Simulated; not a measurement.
Start of a relaxation of PtSe2 on MoTe2 (MoTe2 trigonal-prismatic (1H); PtSe2 octahedral (1T); layers strained to one cell):

```yaml
crystal:
  lattice:
    - [12.63245, 0.00000, 0.00000]
    - [-6.31622, 10.94002, 0.00000]
    - [0.00000, 0.00000, 27.44000]
  atoms:
    - { symbol: Te, position: [0.17949, 0.05128, 0.32799] }
    - { symbol: Te, position: [0.25641, 0.35897, 0.32799] }
    - { symbol: Te, position: [0.33333, 0.66667, 0.32799] }
    - { symbol: Te, position: [0.41026, 0.97436, 0.32799] }
    - { symbol: Te, position: [0.48718, 0.28205, 0.32799] }
    - { symbol: Te, position: [0.56410, 0.58974, 0.32799] }
    - { symbol: Te, position: [0.64103, 0.89744, 0.32799] }
    - { symbol: Te, position: [0.71795, 0.20513, 0.32799] }
    - { symbol: Te, position: [0.79487, 0.51282, 0.32799] }
    - { symbol: Te, position: [0.87180, 0.82051, 0.32799] }
    - { symbol: Te, position: [0.94872, 0.12821, 0.32799] }
    - { symbol: Te, position: [0.02564, 0.43590, 0.32799] }
    - { symbol: Te, position: [0.10256, 0.74359, 0.32799] }
    - { symbol: Mo, position: [0.12820, 0.17949, 0.39395] }
    - { symbol: Mo, position: [0.20513, 0.48718, 0.39395] }
    - { symbol: Mo, position: [0.28205, 0.79487, 0.39395] }
    - { symbol: Mo, position: [0.35897, 0.10256, 0.39395] }
    - { symbol: Mo, position: [0.43590, 0.41026, 0.39395] }
    - { symbol: Mo, position: [0.51282, 0.71795, 0.39395] }
    - { symbol: Mo, position: [0.58974, 0.02564, 0.39395] }
    - { symbol: Mo, position: [0.66667, 0.33333, 0.39395] }
    - { symbol: Mo, position: [0.74359, 0.64103, 0.39395] }
    - { symbol: Mo, position: [0.82051, 0.94872, 0.39395] }
    - { symbol: Mo, position: [0.89744, 0.25641, 0.39395] }
    - { symbol: Mo, position: [0.97436, 0.56410, 0.39395] }
    - { symbol: Mo, position: [0.05128, 0.87179, 0.39395] }
    - { symbol: Te, position: [0.17949, 0.05128, 0.45991] }
    - { symbol: Te, position: [0.25641, 0.35897, 0.45991] }
    - { symbol: Te, position: [0.33333, 0.66667, 0.45991] }
    - { symbol: Te, position: [0.41026, 0.97436, 0.45991] }
    - { symbol: Te, position: [0.48718, 0.28205, 0.45991] }
    - { symbol: Te, position: [0.56410, 0.58974, 0.45991] }
    - { symbol: Te, position: [0.64103, 0.89744, 0.45991] }
    - { symbol: Te, position: [0.71795, 0.20513, 0.45991] }
    - { symbol: Te, position: [0.79487, 0.51282, 0.45991] }
    - { symbol: Te, position: [0.87180, 0.82051, 0.45991] }
    - { symbol: Te, position: [0.94872, 0.12821, 0.45991] }
    - { symbol: Te, position: [0.02564, 0.43590, 0.45991] }
    - { symbol: Te, position: [0.10256, 0.74359, 0.45991] }
    - { symbol: Se, position: [0.83333, 0.50000, 0.57653] }
    - { symbol: Se, position: [0.00000, 0.83333, 0.57653] }
    - { symbol: Se, position: [0.83333, 0.00000, 0.57653] }
    - { symbol: Se, position: [0.00000, 0.33333, 0.57653] }
    - { symbol: Se, position: [0.16667, 0.66667, 0.57653] }
    - { symbol: Se, position: [0.16667, 0.16667, 0.57653] }
    - { symbol: Se, position: [0.33333, 0.50000, 0.57653] }
    - { symbol: Se, position: [0.50000, 0.83333, 0.57653] }
    - { symbol: Se, position: [0.33333, 0.00000, 0.57653] }
    - { symbol: Se, position: [0.50000, 0.33333, 0.57653] }
    - { symbol: Se, position: [0.66667, 0.66667, 0.57653] }
    - { symbol: Se, position: [0.66667, 0.16667, 0.57653] }
    - { symbol: Pt, position: [0.00000, 0.50000, 0.62427] }
    - { symbol: Pt, position: [0.16667, 0.83333, 0.62427] }
    - { symbol: Pt, position: [0.00000, 0.00000, 0.62427] }
    - { symbol: Pt, position: [0.16667, 0.33333, 0.62427] }
    - { symbol: Pt, position: [0.33333, 0.66667, 0.62427] }
    - { symbol: Pt, position: [0.33333, 0.16667, 0.62427] }
    - { symbol: Pt, position: [0.50000, 0.50000, 0.62427] }
    - { symbol: Pt, position: [0.66667, 0.83333, 0.62427] }
    - { symbol: Pt, position: [0.50000, 0.00000, 0.62427] }
    - { symbol: Pt, position: [0.66667, 0.33333, 0.62427] }
    - { symbol: Pt, position: [0.83333, 0.66667, 0.62427] }
    - { symbol: Pt, position: [0.83333, 0.16667, 0.62427] }
    - { symbol: Se, position: [0.83333, 0.33333, 0.67201] }
    - { symbol: Se, position: [0.00000, 0.66667, 0.67201] }
    - { symbol: Se, position: [0.83333, 0.83333, 0.67201] }
    - { symbol: Se, position: [0.00000, 0.16667, 0.67201] }
    - { symbol: Se, position: [0.16667, 0.50000, 0.67201] }
    - { symbol: Se, position: [0.16667, 0.00000, 0.67201] }
    - { symbol: Se, position: [0.33333, 0.33333, 0.67201] }
    - { symbol: Se, position: [0.50000, 0.66667, 0.67201] }
    - { symbol: Se, position: [0.33333, 0.83333, 0.67201] }
    - { symbol: Se, position: [0.50000, 0.16667, 0.67201] }
    - { symbol: Se, position: [0.66667, 0.50000, 0.67201] }
    - { symbol: Se, position: [0.66667, 0.00000, 0.67201] }
```

These are PBE+D3(BJ) (plane waves to 420 eV, PAW) values and carry that method's errors. No spin–orbit coupling; the runs are not spin-polarised. Its k-point mesh 3×3×1, Fermi–Dirac width 0.01 eV. A dipole correction is on.

Held fixed: the whole cell; free forces relaxed under 0.02 eV/Å.

**Question.** What does it relax into, and how much energy is released?

**Answer.** The energy falls by 0.547 eV, and the end has space group P3, which the start had and the run cannot lower; the largest move of an atom within the cell is 0.175 Å (Se72).

```yaml
crystal:
  lattice:
    - [12.63245, 0.00000, 0.00000]
    - [-6.31622, 10.94002, 0.00000]
    - [0.00000, 0.00000, 27.44000]
  atoms:
    - { symbol: Te, position: [0.17873, 0.05007, 0.32429] }
    - { symbol: Te, position: [0.25542, 0.35845, 0.32449] }
    - { symbol: Te, position: [0.33333, 0.66667, 0.32485] }
    - { symbol: Te, position: [0.41063, 0.97270, 0.32431] }
    - { symbol: Te, position: [0.48571, 0.28039, 0.32372] }
    - { symbol: Te, position: [0.56207, 0.58937, 0.32431] }
    - { symbol: Te, position: [0.64155, 0.89697, 0.32449] }
    - { symbol: Te, position: [0.71961, 0.20532, 0.32372] }
    - { symbol: Te, position: [0.79468, 0.51429, 0.32372] }
    - { symbol: Te, position: [0.87134, 0.82127, 0.32429] }
    - { symbol: Te, position: [0.94993, 0.12866, 0.32429] }
    - { symbol: Te, position: [0.02730, 0.43793, 0.32431] }
    - { symbol: Te, position: [0.10303, 0.74458, 0.32449] }
    - { symbol: Mo, position: [0.12864, 0.17865, 0.39072] }
    - { symbol: Mo, position: [0.20576, 0.48753, 0.39106] }
    - { symbol: Mo, position: [0.28177, 0.79424, 0.39106] }
    - { symbol: Mo, position: [0.35823, 0.10011, 0.39010] }
    - { symbol: Mo, position: [0.43463, 0.40864, 0.39024] }
    - { symbol: Mo, position: [0.51247, 0.71823, 0.39106] }
    - { symbol: Mo, position: [0.59136, 0.02599, 0.39024] }
    - { symbol: Mo, position: [0.66667, 0.33333, 0.38925] }
    - { symbol: Mo, position: [0.74188, 0.64177, 0.39010] }
    - { symbol: Mo, position: [0.82135, 0.94999, 0.39072] }
    - { symbol: Mo, position: [0.89989, 0.25812, 0.39010] }
    - { symbol: Mo, position: [0.97401, 0.56537, 0.39024] }
    - { symbol: Mo, position: [0.05001, 0.87136, 0.39072] }
    - { symbol: Te, position: [0.17964, 0.04957, 0.45697] }
    - { symbol: Te, position: [0.25615, 0.35750, 0.45708] }
    - { symbol: Te, position: [0.33333, 0.66667, 0.45772] }
    - { symbol: Te, position: [0.41241, 0.97409, 0.45655] }
    - { symbol: Te, position: [0.48698, 0.27947, 0.45540] }
    - { symbol: Te, position: [0.56167, 0.58759, 0.45655] }
    - { symbol: Te, position: [0.64250, 0.89865, 0.45708] }
    - { symbol: Te, position: [0.72053, 0.20752, 0.45540] }
    - { symbol: Te, position: [0.79248, 0.51302, 0.45540] }
    - { symbol: Te, position: [0.86994, 0.82036, 0.45697] }
    - { symbol: Te, position: [0.95043, 0.13006, 0.45697] }
    - { symbol: Te, position: [0.02591, 0.43833, 0.45655] }
    - { symbol: Te, position: [0.10135, 0.74385, 0.45708] }
    - { symbol: Se, position: [0.83453, 0.49816, 0.57998] }
    - { symbol: Se, position: [0.00098, 0.83221, 0.57715] }
    - { symbol: Se, position: [0.83123, 0.99902, 0.57715] }
    - { symbol: Se, position: [0.99969, 0.33196, 0.57868] }
    - { symbol: Se, position: [0.16688, 0.66466, 0.57884] }
    - { symbol: Se, position: [0.16779, 0.16877, 0.57715] }
    - { symbol: Se, position: [0.33534, 0.50222, 0.57884] }
    - { symbol: Se, position: [0.49778, 0.83312, 0.57884] }
    - { symbol: Se, position: [0.33226, 0.00031, 0.57868] }
    - { symbol: Se, position: [0.50184, 0.33636, 0.57998] }
    - { symbol: Se, position: [0.66804, 0.66774, 0.57868] }
    - { symbol: Se, position: [0.66364, 0.16547, 0.57998] }
    - { symbol: Pt, position: [0.00065, 0.49862, 0.62879] }
    - { symbol: Pt, position: [0.16611, 0.83257, 0.62751] }
    - { symbol: Pt, position: [0.00000, 0.00000, 0.62571] }
    - { symbol: Pt, position: [0.16743, 0.33354, 0.62751] }
    - { symbol: Pt, position: [0.33333, 0.66667, 0.62875] }
    - { symbol: Pt, position: [0.33291, 0.16753, 0.62768] }
    - { symbol: Pt, position: [0.50138, 0.50203, 0.62879] }
    - { symbol: Pt, position: [0.66646, 0.83389, 0.62751] }
    - { symbol: Pt, position: [0.49797, 0.99935, 0.62879] }
    - { symbol: Pt, position: [0.66667, 0.33333, 0.62947] }
    - { symbol: Pt, position: [0.83462, 0.66709, 0.62768] }
    - { symbol: Pt, position: [0.83247, 0.16538, 0.62768] }
    - { symbol: Se, position: [0.83379, 0.33148, 0.67825] }
    - { symbol: Se, position: [0.00071, 0.66629, 0.67763] }
    - { symbol: Se, position: [0.83467, 0.83494, 0.67623] }
    - { symbol: Se, position: [0.00027, 0.16533, 0.67623] }
    - { symbol: Se, position: [0.16777, 0.49888, 0.67834] }
    - { symbol: Se, position: [0.16506, 0.99973, 0.67623] }
    - { symbol: Se, position: [0.33371, 0.33442, 0.67763] }
    - { symbol: Se, position: [0.50112, 0.66889, 0.67834] }
    - { symbol: Se, position: [0.33111, 0.83223, 0.67834] }
    - { symbol: Se, position: [0.49769, 0.16621, 0.67825] }
    - { symbol: Se, position: [0.66852, 0.50231, 0.67825] }
    - { symbol: Se, position: [0.66558, 0.99929, 0.67763] }
```
